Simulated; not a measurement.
## A computed series for CsSnI3: response to strain

Base system: CsSnI3 in the cubic perovskite structure (space group Pm-3m, No. 221).

```xyz
5
Lattice="6.0305 0.0000 0.0000 0.0000 6.0305 0.0000 0.0000 0.0000 6.0305" Properties=species:S:1:pos:R:3 pbc="T T T"
Cs     0.0000     0.0000     0.0000
Sn     3.0153     3.0153     3.0153
I      3.0153     0.0000     3.0153
I      0.0000     3.0153     3.0153
I      3.0153     3.0153     0.0000
```

Cartesian axes are those of the cell as printed.

Strains are applied to the cell and any free atomic positions relax.

The values are results of LDA (PAW; 420 eV plane waves; no SOC), not measurements.

Notes on the quantities. energy relative to the base: free energy F.

| change | energy relative to the base | volume per atom |
|---|---|---|
| base | 0 meV/atom | 43.86 Å³ |
| tensor shear ε_xy = +1.33 % | +0.4 meV/atom | 43.85 Å³ |
| tensor shear ε_xy = +0.33 % | 0.0 meV/atom | 43.86 Å³ |
| tensor shear ε_xy = +0.67 % | +0.1 meV/atom | 43.86 Å³ |
| tensor shear ε_xy = +1.67 % | [?] | 43.85 Å³ |
| tensor shear ε_xy = +2.00 % | +1.0 meV/atom | 43.84 Å³ |
| tensor shear ε_xy = +1.00 % | +0.2 meV/atom | 43.86 Å³ |

Question: Complete the table.

Answer: 
- tensor shear ε_xy = +1.67 %, energy relative to the base: +0.7 meV/atom

Whether these cells are dynamically stable was not tested. The final runs are not spin-polarised. Many cubic perovskites are stable only at high temperature; tilts and polar distortions were not tested.
